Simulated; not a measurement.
Here is the system:

A slab with vacuum along the third vector:

```
CELL_PARAMETERS angstrom
      5.03983     0.00000     0.00000
      0.00000    13.55734     0.00000
      0.00000     0.00000    26.50000
ATOMIC_POSITIONS crystal
  Si 0.37349 0.94020 0.30676
  Si 0.37249 0.25391 0.31439
  Si 0.87249 0.24609 0.31439
  Si 0.87349 0.55980 0.30676
  Ti 0.37175 0.59893 0.31566
  Ti 0.87175 0.90107 0.31566
  Si 0.61171 0.43331 0.34619
  Si 0.62052 0.75028 0.35307
  Si 0.12052 0.74972 0.35307
  Si 0.11171 0.06669 0.34619
  Ti 0.61092 0.10275 0.35819
  Ti 0.11092 0.39725 0.35819
  Si 0.87541 0.94722 0.40548
  Si 0.86517 0.25085 0.40593
  Si 0.36517 0.24915 0.40593
  Si 0.37541 0.55278 0.40548
  Ti 0.87030 0.59985 0.40592
  Ti 0.37030 0.90015 0.40592
  Si 0.11354 0.44018 0.45288
  Si 0.11704 0.75044 0.45092
  Si 0.61704 0.74956 0.45092
  Si 0.61354 0.05982 0.45288
  Ti 0.11544 0.10303 0.45186
  Ti 0.61544 0.39697 0.45186
  Si 0.36534 0.93871 0.50000
  Si 0.36534 0.25064 0.50000
  Si 0.86534 0.24936 0.50000
  Si 0.86534 0.56129 0.50000
  Ti 0.36534 0.60190 0.50000
  Ti 0.86534 0.89810 0.50000
  Si 0.61715 0.44018 0.54712
  Si 0.61365 0.75044 0.54908
  Si 0.11365 0.74956 0.54908
  Si 0.11715 0.05982 0.54712
  Ti 0.61524 0.10303 0.54814
  Ti 0.11524 0.39697 0.54814
  Si 0.85528 0.94722 0.59452
  Si 0.86551 0.25085 0.59407
  Si 0.36551 0.24915 0.59407
  Si 0.35528 0.55278 0.59452
  Ti 0.86039 0.59985 0.59408
  Ti 0.36039 0.90015 0.59408
  Si 0.11898 0.43331 0.65381
  Si 0.11017 0.75028 0.64693
  Si 0.61017 0.74972 0.64693
  Si 0.61898 0.06669 0.65381
  Ti 0.11976 0.10275 0.64181
  Ti 0.61976 0.39725 0.64181
  Si 0.35720 0.94020 0.69324
  Si 0.35820 0.25391 0.68561
  Si 0.85820 0.24609 0.68561
  Si 0.85720 0.55980 0.69324
  Ti 0.35894 0.59893 0.68434
  Ti 0.85894 0.90107 0.68434
```

Slab: 54 atoms, Si36Ti18, 10.1 Å thick at the start (thin: gaps and levels are the slab's own); k 8x3x1, smearing 0.1 eV, dipole-corrected; all atoms relaxed; start symmetry kept, larger cells not searched; no spin, no spin-orbit, no U.

Q: Estimate the work function of the top face that PBE returns for this input.

A: 4.21 eV
